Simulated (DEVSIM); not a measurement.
System: Ru/Ta2O5/SiO2/p-Si capacitor, at 300 K.

| layer (left to right) | material | thickness (nm) | Na (cm⁻³) |
|---|---|---|---|
| 1 | Ta2O5 | 19.0 | - |
| 2 | SiO2 | 1.50 | - |
| 3 | Si | 1900 | 8.8e16 |

Metal gate on the left, work function 4.7 eV. Fixed charge at the semiconductor interface 0 cm⁻² (in units of +e); no interface traps.

The device is made up for the run: typed textbook-type constants, with dimensions and the other settings drawn at random. Values at 300 K.

```tsv
parameter	Ta2O5	SiO2	Si
gap (eV)	4.4	9	1.124
affinity (eV)	3.3	0.9	4.05
permittivity	24	3.9	11.7
Nc (cm⁻³)	-	-	2.86e19
Nv (cm⁻³)	-	-	3.1e19
```

DEVSIM, 1D Poisson equation in equilibrium, Boltzmann statistics, complete ionisation; no quantum confinement or tunnelling. Metal contacts follow the ideal Schottky-Mott rule: no Fermi-level pinning, no interface dipoles.

The interface trap density was swept, all else fixed.

```
interface trap density (cm^-2 eV^-1)  flat-band voltage (V)  threshold voltage (band bending 2φF) (V)  minimum of the low-frequency capacitance (μF/cm²)
------------------------------------  ---------------------  ----------------------------------------  -------------------------------------------------
0                                                     -0.32                                      0.71                                             0.0919
1e10                                                  -0.32                                      0.71                                             0.0931
1e11                                                  -0.33                                      0.71                                              0.104
3e11                                                  -0.35                                      0.73                                              0.127
1e12                                                  -0.41                                      0.79                                              0.197
2e12                                                  -0.50                                (withheld)                                         (withheld)
```

Fill in the missing entries.


- 2e12, threshold voltage (band bending 2φF) (V): 0.88
- 2e12, minimum of the low-frequency capacitance (μF/cm²): 0.272
